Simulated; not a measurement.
Structures of equal composition on the (100) surface of silicon: 1 pair of surface atoms bonded, C on one of 2 surface atoms, H on every dangling bond; 1 pair of surface atoms bonded, C on one of 2 atoms under the surface, H on every dangling bond. The slabs share one bottom face, and each structure is named by its start. These are constructed structures in small cells; real faces may alloy, dewet or reconstruct in larger ones, and not all known structures of the face are among them. Slabs of 20 Si and C atoms a cell, besides H; Fermi-Dirac smearing of 0.025 eV. Bottom of the slabs: bonded pairs of Si atoms without C, H on every dangling bond, free. Relaxed from the named starts with such symmetry as they have, on meshes of like density; energies extrapolated to zero smearing; no spin polarisation, no spin-orbit coupling, no U.

These are PBE (plane waves to 420 eV, PAW) values and carry that method's errors.

**Question.** Order them by energy per 1x1 cell (lowest first) at the level PBE.

**Answer.** 1 pair of surface atoms bonded, C on one of 2 surface atoms, H on every dangling bond (0.000 eV), 1 pair of surface atoms bonded, C on one of 2 atoms under the surface, H on every dangling bond (0.289 eV (like top atoms buckled by 0.7 Å))
